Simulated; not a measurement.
Defect migration in Zn(GaS2)2 (I-4): S vacancy, charge state +2. All values below come from PBE, PAW (plane waves to 420 eV).

Settings: 56 host sites, the relaxed PBE lattice, the Γ point alone, smearing 0.01 eV, spin-restricted, no image-charge correction. No zero-point or tunnelling terms. The charge state is imposed; whether it is stable for some Fermi level was not computed. Forms of the defect that were not tried may lie lower.

Barriers: single points on a 2×2×2 k-point mesh shifted by half a step at the bands' geometries (they differ from the bands' own by up to 0.19 eV, and are uncertain by about as much).

The step: one S atom jumps into the vacancy from a nearby S site; the atom moves 3.92 Å along (-0.03, -0.51, -0.27) of the unit cell; the moving atom starts with neighbours Ga at 2.21, Ga at 2.33; Zn at 2.39 Å and ends with Ga at 2.24, Ga at 2.34; Zn at 2.40 Å.

Q: Estimate the migration barrier of this step that PBE, PAW returns for this input.

A: 124 kJ/mol, the same both ways. At the saddle the moving atom has neighbours Ga at 2.15; Zn at 2.36 Å. The program found a first-order saddle point.
